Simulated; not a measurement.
Functionals compared on the (100) surface of C54 TiSi2 (normal to the shortest axis of the orthorhombic cell, here called a; the common setting calls it b) in its 1x1 cell (cut with top plane 2 Si + Ti, bottom plane 2 Si + Ti), outermost plane spacing 1.20 Å in the ideal cut, in the program (plane waves, PAW). The structure was relaxed with PBE; the other rows are single points on it, each with its references at the same level. Cutoff 420 eV (500 eV for r2SCAN).

Set-up: 27 atoms, Si18Ti9, 9.6 Å thick at the start (thin: gaps and levels are the slab's own); mesh 7x7x1; 0.1 eV smearing; dipole correction on; all atoms relaxed; start symmetry kept, larger cells not searched; no spin, no spin-orbit, no U. These notes are the PBE run's.

```csv
functional,surface energy (J/m²),work function of the top face (eV),rough cost of the single point
PBE,2.07,3.88,–
LDA,2.39,4.12,around 6 core-minutes (rough)
PBEsol,2.32,3.93,roughly 5 core-minutes
RPBE,1.91,3.77,roughly 5 core-minutes
r2SCAN,2.14,3.91,very roughly 10 core-minutes
```

The program is a quantum-chemistry and plane-wave code.
